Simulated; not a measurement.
Subject: the formation energy of Mo2HO6 (Pmc2₁) from the elements. Reaction: 2 Mo (bcc) + 1/2 H2 (gas) + 3 O2 (gas) → Mo2HO6 (Pmc2₁). The sign is products less reactants. The value is per atom of the solid.

Mo2HO6 (Pmc2₁), 18 atoms in the cell; this is a structure built by hand that this text hasn't matched to a measured one; metallic (partly filled levels) with PBE; spin state with PBE: run without spin, k-point mesh 9×8×3 on the run's own vectors.
```
Mo2HO6
1.0
    3.73161     0.00000     0.00000
    0.00000     3.77954     0.00000
    0.00000     0.00000    15.92009
Mo O H
4 12 2
Direct
  0.50000   0.73384   0.90929
  0.00000   0.73418   0.08940
  0.00000   0.26582   0.58940
  0.50000   0.26616   0.40929
  0.50000   0.26597   0.54982
  0.00000   0.26717   0.43718
  0.00000   0.73283   0.93718
  0.50000   0.73403   0.04982
  0.50000   0.23359   0.90823
  0.00000   0.23329   0.07407
  0.00000   0.76671   0.57407
  0.50000   0.76641   0.40823
  0.50000   0.73954   0.79215
  0.00000   0.73004   0.19543
  0.00000   0.26996   0.69543
  0.50000   0.26046   0.29215
  0.50000   0.50809   0.76442
  0.50000   0.49191   0.26442
```

Mo (bcc, Im-3m), 1 atom in the cell; spin state with PBE: run without spin, k-point mesh 26×26×26 on the run's own vectors. Conventional cell: a = b = c = 3.1308 Å, α = β = γ = 90.00°.

An isolated H2 molecule (singlet) in a box of 11 × 11 × 13 Å.

An isolated O2 molecule (triplet) in a box of 11 × 11 × 13 Å.

Plane-wave PAW calculations with the program, its default PAW set, cutoff 420 eV, 500 eV for r2SCAN. The structures are at rest with PBE+D3(BJ); other levels are single points on them. Neutral cells; Fermi-Dirac smearing of at most 0.10 eV in the solids, energies taken to zero width. The lattices are those relaxed with PBE+D3(BJ), so at other levels the solids can be strained, which adds to the spread. Larger cells are relaxed on a coarser mesh till forces fall under 0.03 eV/Å, which some starts already meet. A dispersion term (D3(BJ), or D4 for r2SCAN) was computed beside these levels and is taken off wherever the name lacks it. No zero-point or thermal terms. No structure search was made; lower ones may exist. The d electrons get no Hubbard U.

Task: Give the value at the level PBE+D3(BJ).

Result: -1.73 eV/atom, for 2 Mo (bcc) + 1/2 H2 (gas) + 3 O2 (gas) → Mo2HO6 (Pmc2₁).

Task: What do the other levels give, and how wide is the spread?

Result: 
```tsv
Functional	value (eV/atom)	less PBE+D3(BJ)
PBE	-1.74	-0.01
r2SCAN+D4	-1.88	-0.15
```

The levels shown span 0.15 eV/atom, from r2SCAN+D4 (-1.88) to PBE+D3(BJ) (-1.73).
